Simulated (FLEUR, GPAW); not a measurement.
A FLEUR input for a self-consistent single point of SiSe2 (Ibam, 6 atoms in the cell) (DFT, PBE, all-electron FLAPW (FLEUR), scalar-relativistic valence):

Input of the input generator:

```
scf SiSe2
&input film=f /
-0.5146575773 0.7282515970 0.4525231371
0.5146575773 -0.7282515970 0.4525231371
0.5146575773 0.7282515970 -0.4525231371
12.3225182933
1.0 1.0 1.0

6
14 0.7500000000 0.7500000000 0.0000000000
14 0.2500000000 0.2500000000 0.0000000000
34 0.3736400000 0.6892700000 0.0629100000
34 0.6263600000 0.3107300000 0.9370900000
34 0.1263600000 0.1892700000 0.3156300000
34 0.8736400000 0.8107300000 0.6843700000

&comp jspins=1 /
&kpt div1=3 div2=3 div3=3 /
&end /
```

```xml
<?xml version="1.0" encoding="UTF-8" standalone="no"?>
<fleurInput fleurInputVersion="0.39">
   <comment>
      scf SiSe2                                                                                           
   </comment>
   <calculationSetup>
      <cutoffs Kmax="4.1" Gmax="14.3" GmaxXC="14.3" numbands="0"/>
      <scfLoop itmax="100" minDistance="0.00001" maxIterBroyd="99" imix="Anderson" alpha="0.05" precondParam="0.0" spinf="2.0"/>
      <coreElectrons ctail="T" frcor="F" kcrel="0" coretail_lmax="0"/>
      <xcFunctional name="pbe" relativisticCorrections="F"/>
      <magnetism jspins="1"/>
      <soc l_soc="F" theta="0.0" phi="0.0" spav="F"/>
      <expertModes spex="0" secvar="F"/>
      <geometryOptimization l_f="T" forcealpha="1.0" forcemix="BFGS" epsdisp="0.00001" epsforce="0.00001"/>
      <ldaU l_linMix="F" mixParam="0.05" spinf="1.0"/>
   </calculationSetup>
   <cell>
      <bzIntegration valenceElectrons="72.0" mode="hist" fermiSmearingEnergy="0.0001">
         <kPointListSelection listName="default-1"/>
         <!-- k-points included here -->
         <xi:include xmlns:xi="http://www.w3.org/2001/XInclude" href="kpts.xml"> </xi:include>
      </bzIntegration>
      <!-- symmetry operations included here -->
      <xi:include xmlns:xi="http://www.w3.org/2001/XInclude" href="sym.xml"> </xi:include>
      <bulkLattice scale="1.0">
         <bravaisMatrix>
            <row-1>   -6.3418774110647078     8.9738936261574391     5.5762246350562537</row-1>
            <row-2>    6.3418774110647078    -8.9738936261574391     5.5762246350562537</row-2>
            <row-3>    6.3418774110647078     8.9738936261574391    -5.5762246350562537</row-3>
         </bravaisMatrix>
      </bulkLattice>
   </cell>
   <atomSpecies>
      <species name="Silicon (Si)" element="Si" atomicNumber="14">
         <mtSphere radius="1.56" gridPoints="549" logIncrement="0.02"/>
         <atomicCutoffs lmax="6" lnonsphr="4"/>
         <electronConfig flipSpins="F">
            <coreConfig>(1s1/2) (2s1/2) (2p1/2) (2p3/2)</coreConfig>
            <valenceConfig>(3s1/2) (3p1/2) (3p3/2)</valenceConfig>
            <stateOccupation state="(3p1/2)" spinUp="0.3333333333333" spinDown="0.3333333333333"/>
            <stateOccupation state="(3p3/2)" spinUp="0.6666666666667" spinDown="0.6666666666667"/>
         </electronConfig>
         <energyParameters s="3" p="3" d="3" f="4"/>
      </species>
      <species name="Selenium (Se)" element="Se" atomicNumber="34">
         <mtSphere radius="2.39" gridPoints="843" logIncrement="0.015"/>
         <atomicCutoffs lmax="10" lnonsphr="8"/>
         <electronConfig flipSpins="F">
            <coreConfig>(1s1/2) (2s1/2) (2p1/2) (2p3/2) (3s1/2) (3p1/2) (3p3/2)</coreConfig>
            <valenceConfig>(4s1/2) (3d3/2) (3d5/2) (4p1/2) (4p3/2)</valenceConfig>
            <stateOccupation state="(4p1/2)" spinUp="0.6666666666667" spinDown="0.6666666666667"/>
            <stateOccupation state="(4p3/2)" spinUp="1.3333333333333" spinDown="1.3333333333333"/>
         </electronConfig>
         <energyParameters s="4" p="4" d="3" f="4"/>
         <lo type="HELO" l="2" n="4" eDeriv="0"/>
      </species>
   </atomSpecies>
   <atomGroups>
      <atomGroup species="Silicon (Si)">
         <relPos label="                   1">-1.000/4.000 -1.000/4.000 .0000000000</relPos>
         <relPos label="                   2">1.000/4.000 1.000/4.000 .0000000000</relPos>
         <force calculate="T" relaxXYZ="TTT"/>
      </atomGroup>
      <atomGroup species="Selenium (Se)">
         <relPos label="                   3">.3736400000 -.3107300000 .0629100000</relPos>
         <relPos label="                   4">-.3736400000 .3107300000 -.0629100000</relPos>
         <relPos label="                   5">.1263600000 .1892700000 .3156300000</relPos>
         <relPos label="                   6">-.1263600000 -.1892700000 -.3156300000</relPos>
         <force calculate="T" relaxXYZ="TTT"/>
      </atomGroup>
   </atomGroups>
   <output dos="F" band="F" slice="F">
      <checks vchk="F" cdinf="F"/>
      <bandDOS minEnergy="-.5*Htr" maxEnergy="0.5*Htr" sigma="0.015" storeEVData="T"/>
      <vacuumDOS vacdos="F" integ="F" star="F" nstars="0" locx1="0.0" locy1="0.0" locx2="0.0" locy2="0.0" nstm="0" tworkf="0.0"/>
      <unfoldingBand unfoldBand="F" supercellX="1" supercellY="1" supercellZ="1"/>
      <plotting iplot="0" polar="F">
         <plot TwoD="T" vec1="  1.0  0.0  0.0" vec2="  0.0  1.0  0.0" vec3="  0.0  0.0  1.0" zero="  0.0  0.0  0.0" file="plot"/>
      </plotting>
      <chargeDensitySlicing numkpt="0" minEigenval="0.0" maxEigenval="0.0" nnne="0" pallst="F"/>
      <specialOutput eonly="F"/>
      <magneticCircularDichroism mcd="F" energyLo="-10.0" energyUp="0.0"/>
   </output>
  <!-- We include the file relax.xml here to enable relaxations (see documentation) -->
  <xi:include xmlns:xi="http://www.w3.org/2001/XInclude" href="relax.xml"> <xi:fallback/> </xi:include>
</fleurInput>
```

**Question.** Translate this input to GPAW.

**Answer.** This is the input that was run; spellings and numerical settings could be chosen otherwise.

```python
from ase import Atoms
from ase.units import GPa
from gpaw import GPAW

atoms = Atoms(['Si', 'Si', 'Se', 'Se', 'Se', 'Se'],
              cell=[[-3.355977, 4.748780, 2.950811],
                    [3.355977, -4.748780, 2.950811],
                    [3.355977, 4.748780, -2.950811]],
              positions=[[-0.000000, 0.000000, 4.426216],
                         [0.000000, 0.000000, 1.475405],
                         [1.270372, -1.200112, 2.950811],
                         [2.085605, 5.948892, 0.000000],
                         [1.270372, 1.200112, -0.000000],
                         [2.085605, 3.548668, 2.950811]],
              pbc=True)

calc = GPAW(mode={'name': 'pw', 'ecut': 600},
            xc='PBE',
            kpts=(3, 3, 3),
            occupations={'name': 'fermi-dirac', 'width': 0.0},
            nbands=-6,
            convergence={'density': 1e-05, 'energy': 1e-05, 'bands': -4},
            symmetry={'symmorphic': False, 'tolerance': 0.0005},
            maxiter=120)

atoms.calc = calc

energy = atoms.get_potential_energy()
print('Energy (eV):', round(energy, 6))
forces = atoms.get_forces()
print('Forces (eV/Ang):')
print(forces.round(5))
stress = atoms.get_stress()
print('Stress (GPa, Voigt):', (stress / GPa).round(4))
```

Basis settings and potentials, where a program has them, do not carry over. This input uses DFT PBE, plane waves, GPAW PAW datasets PBE (gpaw-data 1.0.1).

The starting cell comes from a database of computed structures (which also holds hypothetical and non-ambient phases and stackings), without a prior relaxation at this level. Its lattice was rescaled by a random factor within 2.5 % of one.
